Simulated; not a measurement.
**Parameter sweep on SrCl₂ (Fm-3m, 3 atoms in the cell)**

```yaml
crystal:
  lattice:
    - [0.00000, 3.56729, 3.56729]
    - [3.56729, 0.00000, 3.56729]
    - [3.56729, 3.56729, 0.00000]
  atoms:
    - { symbol: Sr, position: [0.00000, 0.00000, 0.00000] }
    - { symbol: Cl, position: [0.75000, 0.75000, 0.75000] }
    - { symbol: Cl, position: [0.25000, 0.25000, 0.25000] }
```

Base run A: the program with PBE, self-consistent single point.

Its settings: basis.ecutwfc = 420 eV; kpoints.mp_grid.grid = 6 6 6; hamiltonian.xc = pbe; hamiltonian.pseudopotentials = {kind: paw} (the program's default PAW files); scf.occupations.method = fixed.

The starting cell comes from a database of computed structures (which also holds hypothetical and non-ambient phases and stackings), without a prior relaxation at this level. Its lattice was rescaled by a random factor within 2.5 % of one. The program's pressure includes its estimate of the finite-basis (Pulay) stress.

ΔF is the free energy per atom less that of run A. 

Run A gave: pressure (GPa) -1.22; gap on the mesh (eV) 5.085; iterations 7.

Runs:
- B: scf.mixing.algorithm, scf.mixing.ndim = anderson, default
- C: scf.mixing.algorithm, scf.mixing.ndim = anderson, 3
- D: scf.mixing.algorithm, scf.mixing.ndim = broyden, default
- E: scf.mixing.algorithm, scf.mixing.ndim = broyden, 20
- F: scf.mixing.algorithm, scf.mixing.ndim = msr1, default
- G: scf.mixing.algorithm, scf.mixing.ndim = msr1, 4

Problem. Which runs reach the base run's state, and which is quickest in iterations?

Solution. Runs B, C, D, E, F, G gave the same state as A (within 1 meV/atom). B, C, D and E tie as the quickest, at 5 iterations each against 7 for A.

```json
[
 {"run": "A", "ΔF (meV/atom)": "0.00", "pressure (GPa)": "-1.22", "gap on the mesh (eV)": "5.085", "iterations": "7"},
 {"run": "B", "ΔF (meV/atom)": "0.00", "pressure (GPa)": "-1.22", "gap on the mesh (eV)": "5.085", "iterations": "5"},
 {"run": "C", "ΔF (meV/atom)": "0.00", "pressure (GPa)": "-1.22", "gap on the mesh (eV)": "5.085", "iterations": "5"},
 {"run": "D", "ΔF (meV/atom)": "0.00", "pressure (GPa)": "-1.22", "gap on the mesh (eV)": "5.085", "iterations": "5"},
 {"run": "E", "ΔF (meV/atom)": "0.00", "pressure (GPa)": "-1.22", "gap on the mesh (eV)": "5.085", "iterations": "5"},
 {"run": "F", "ΔF (meV/atom)": "0.00", "pressure (GPa)": "-1.22", "gap on the mesh (eV)": "5.085", "iterations": "7"},
 {"run": "G", "ΔF (meV/atom)": "0.00", "pressure (GPa)": "-1.22", "gap on the mesh (eV)": "5.085", "iterations": "6"}
]
```

Keys are those of the program.
